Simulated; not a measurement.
Input and output of a self-consistent single point for a (110) slab of HgI2 (cut from a parent of space group no. 36; 12 atoms in the cell) (unnamed code).

Computed with PBEsol, default PAW files made with PBE (plane waves; the unnamed code).

The change in words: vacuum of 3 angstrom (first run: 14 Å). Reference geometry:
```
HgI2
1.0
   13.92668     0.00000     0.00000
    0.00000     4.45571     0.00000
    0.00000     0.00000    21.52519
Hg I
4 8
Direct
  0.00125   0.24605   0.37458
  0.50125   0.67963   0.43438
  0.00125   0.63118   0.56562
  0.50125   0.06476   0.62542
  0.63110   0.32065   0.38488
  0.13110   0.60502   0.42409
  0.37094   0.03771   0.48377
  0.87094   0.88797   0.32520
  0.63110   0.70579   0.57591
  0.13110   0.99016   0.61513
  0.37094   0.42285   0.67480
  0.87094   0.27310   0.51623
```

Reference input (self-consistent single point, DFT, PBEsol, plane waves, default PAW files made with PBE): basis.ecutwfc = 30.9 Ry; kpoints.mp_grid.grid = 1 3 1; hamiltonian.xc = pbesol; hamiltonian.pseudopotentials = {kind: paw} (the program's default PAW files); scf.occupations.method = fermi_dirac; scf.occupations.width = 0.0015 Ry. This run's input differs from it in these lines:

Unnamed-code input:
```diff
@@ -5,16 +5,16 @@
     - [0.000000, 4.455711, 0.000000]
-    - [0.000000, 0.000000, 21.525194]
+    - [0.000000, 0.000000, 10.525208]
   atoms:
-    - { symbol: Hg, position: [0.001250, 0.246050, 0.374584] }
-    - { symbol: Hg, position: [0.501250, 0.679625, 0.434384] }
-    - { symbol: Hg, position: [0.001250, 0.631185, 0.565616] }
-    - { symbol: Hg, position: [0.501250, 0.064760, 0.625416] }
-    - { symbol: I, position: [0.631100, 0.320653, 0.384875] }
-    - { symbol: I, position: [0.131100, 0.605022, 0.424094] }
-    - { symbol: I, position: [0.370940, 0.037710, 0.483768] }
-    - { symbol: I, position: [0.870940, 0.887965, 0.325200] }
-    - { symbol: I, position: [0.631100, 0.705788, 0.575906] }
-    - { symbol: I, position: [0.131100, 0.990157, 0.615125] }
-    - { symbol: I, position: [0.370940, 0.422845, 0.674800] }
-    - { symbol: I, position: [0.870940, 0.273100, 0.516232] }
+    - { symbol: Hg, position: [0.001250, 0.246050, 0.243511] }
+    - { symbol: Hg, position: [0.501250, 0.679625, 0.365808] }
+    - { symbol: Hg, position: [0.001250, 0.631185, 0.634192] }
+    - { symbol: Hg, position: [0.501250, 0.064760, 0.756489] }
+    - { symbol: I, position: [0.631100, 0.320653, 0.264557] }
+    - { symbol: I, position: [0.131100, 0.605022, 0.344764] }
+    - { symbol: I, position: [0.370940, 0.037710, 0.466804] }
+    - { symbol: I, position: [0.870940, 0.887965, 0.142515] }
+    - { symbol: I, position: [0.631100, 0.705788, 0.655236] }
+    - { symbol: I, position: [0.131100, 0.990157, 0.735443] }
+    - { symbol: I, position: [0.370940, 0.422845, 0.857485] }
+    - { symbol: I, position: [0.870940, 0.273100, 0.533196] }
 basis:
```

Log, with long lists cut:

```
SCF iter   1: F=—  HF=-114132.817780 eV  |F-HF|=—  |Δ(HF+E_count)|=         —  Δρ=1.76e-3  dr2=2.97e-2  ethr=1.77e-3  ⟨swp⟩=7.0  Hψ=1071  notcnv=0  defer=19
all-band conjugate gradients solve this SCF's bands
preconditioner: auto → Resta (q_TF=auto, 2.269 Å⁻¹)
SCF iter   2: F=—  HF=-114132.821191 eV  |F-HF|=—  |Δ(HF+E_count)|=   3.41e-3  Δρ=8.81e-4  dr2=6.45e-3  ethr=1.38e-5  ⟨swp⟩=2.5  Hψ=415  notcnv=0  defer=36
   [... lines left out ...]
SCF iter   5: F=—  HF=-114132.821308 eV  |F-HF|=—  |Δ(HF+E_count)|=   3.84e-5  Δρ=3.27e-5  dr2=1.70e-5  ethr=4.83e-8  ⟨swp⟩=3.0  Hψ=408  notcnv=0  defer=36
SCF iter   6: F=—  HF=-114132.821522 eV  |F-HF|=—  |Δ(HF+E_count)|=   2.14e-4  Δρ=1.32e-5  dr2=2.22e-6  ethr=7.85e-9  ⟨swp⟩=2.0  Hψ=328  notcnv=0  defer=36
SCF iter   7: F=—  HF=-114132.821523 eV  |F-HF|=—  |Δ(HF+E_count)|=   9.94e-7  Δρ=3.90e-6  dr2=2.41e-7  ethr=1.03e-9  ⟨swp⟩=2.0  Hψ=360  notcnv=0  defer=36
SCF iter   8: F=-114132.821523 eV  HF=-114132.821523 eV  |F-HF|=1.56e-8  |Δ(HF+E_count)|=   1.79e-7  Δρ=1.60e-6  dr2=2.87e-8  ethr=4.63e-11  ⟨swp⟩=16.5  Hψ=1466  notcnv=0
SCF 1 converged in 8 iterations: F = -114132.821523 eV  dr2 = 2.87e-8
Free energy (F): -114132.821523 eV
Internal energy: -114132.821523 eV  (E = F + TS)
E sigma→0 (E₀):  -114132.821523 eV
Fermi energy:    3.199120 eV
--- Forces (eV/Å), atoms counted from 1 ---
  atom   1  Hg    -0.20460302    -0.02310326     0.09895076
  atom   2  Hg     0.20688303    -0.03773554     0.06799231
  atom   3  Hg     0.20688303     0.03773554    -0.06799231
  atom   4  Hg    -0.20460302     0.02310326    -0.09895076
  atom   5  I     -0.19560156     0.10059140     0.06462183
  atom   6  I     -0.07069478    -0.08328161    -0.09071195
  atom   7  I      0.05538973    -0.08280746    -0.06914562
  atom   8  I      0.20862114     0.11182836     0.09771182
  atom   9  I     -0.07069478     0.08328161     0.09071195
   [... lines left out ...]
  atom  12  I      0.05538973     0.08280746     0.06914562
--- Stress (GPa, compression-positive) ---
       -0.796591       0.000000       0.000000
        0.000000      -0.409420      -0.227803
        0.000000      -0.227804      -0.344084
  P = ⅓ Tr σ = -0.5167 GPa (-5.167 kbar)
  The stress holds the Pulay correction. Without it, at fixed plane waves, as pw.x and ABINIT print it: P = -0.5341 GPa
```

The run converged in 8 iterations. Against the reference run the free energy hardly moves (within 1 meV/atom), the largest force goes from 0.270 to 0.256 eV/Å and the gap on the mesh goes from 2.332 to 2.282 eV.

The starting cell comes from a database of computed structures (which also holds hypothetical and non-ambient phases and stackings), without a prior relaxation at this level. The slab is cut from that crystal, and its faces are unrelaxed. Its lattice was rescaled by up to half a per cent. Spin-orbit coupling is off. Spin polarisation is off, though cut faces can carry moments; a gap of a slab can lie between surface states.
